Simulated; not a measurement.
Subject: the energy of the reaction as written. Reaction: Zr (hcp) + 2 Ge (diamond) + 4 As (R-3m) → cell A. Negative: the products are lower in energy.

Cell A: a stack of composition ZrGe2As4 on the in-plane vectors of As (R-3m) (0001), but not a cut of that crystal, 7 atoms, hexagonal cell of 3.78 Å (12.4 Å²), symmetry P-6m2, 10.2 Å thick under 16 Å of vacuum, so it may be strained; planes from bottom to top: As | Ge | As | Zr | As | Ge | As; foreign atoms: Zr bound to 6 As at 2.69 Å; two times Ge bound to 4 As at 2.40–2.46 Å; a model cell; spin state with PBE: run without spin, k-point mesh 9×9×1.
```
CELL_PARAMETERS angstrom
      3.78374     0.00000     0.00000
     -1.89187     3.27682     0.00000
      0.00000     0.00000    25.76269
ATOMIC_POSITIONS crystal
  Zr 0.33333 0.66667 0.50000
  As 0.66667 0.33333 0.56073
  Ge 0.66667 0.33333 0.65399
  As 0.00000 0.00000 0.69781
  As 0.66667 0.33333 0.43927
  Ge 0.66667 0.33333 0.34601
  As 0.00000 0.00000 0.30219
```

Reference: Zr (hcp, P6₃/mmc), 2 atoms in the cell, k-point mesh 24×24×12 on the run's own vectors. Conventional cell: a = b = 3.183 Å, c = 5.120 Å, α = β = 90.00°, γ = 120.00°.

Reference: Ge (diamond, Fd-3m), 2 atoms in the cell, k-point mesh 10×10×10 on the run's own vectors. Conventional cell: a = b = c = 5.6998 Å, α = β = γ = 90.00°.

Reference: As (R-3m), 2 atoms in the cell, a perfect crystal on lattice vectors that match the other cells', k-point mesh 9×9×8 on the run's own vectors.

Plane-wave PAW calculations with the program, its default PAW set, cutoff 420 eV, 500 eV for r2SCAN. The structures are at rest with PBE+D3(BJ), within the held lattices; other levels are single points on them. HSE06 runs on coarser k-point meshes, mended by the PBE difference between the two meshes. Some cells are metallic or hold partly filled levels, where a hybrid on a coarse mesh is less sure. Neutral cells; Fermi-Dirac smearing of at most 0.10 eV in the solids, energies taken to zero width. The lattices are those relaxed with PBE+D3(BJ) or held as stated, so at other levels the solids can be strained, which adds to the spread. A dispersion term (D3(BJ), or D4 for r2SCAN) was computed beside these levels and is taken off wherever the name lacks it. Static lattices, no vibrational contributions. Cells are local rest points, mostly with their start's symmetry. No correction for cell size. The filling found differs between the runs, which may come from HSE06's coarser k-point meshes as well as from the level (arsenic is a semimetal, whose small band overlap a coarse mesh can miss): A is free of partly filled levels with HSE06 but metallic or partly filled with PBE; Ge (diamond) is free of partly filled levels with HSE06 but metallic or partly filled with PBE; As (R-3m) is free of partly filled levels with HSE06 but metallic or partly filled with PBE. Cell A has symmetry P-6m2 and got no random move, so less symmetric positions, which may lie lower, weren't tried.

**Question.** Give the value at the level r2SCAN+D4.

**Answer.** -1.99 eV, for Zr (hcp) + 2 Ge (diamond) + 4 As (R-3m) → cell A.

**Question.** What do the other levels give, and how wide is the spread?

**Answer.** 
```tsv
Method	value (eV)	less r2SCAN+D4
PBE	-1.61	0.38
PBE+D3(BJ)	-1.03	0.96
r2SCAN	-2.23	-0.24
HSE06	-2.26	-0.27
```

The levels span 1.23 eV, from HSE06 (-2.26) to PBE+D3(BJ) (-1.03).
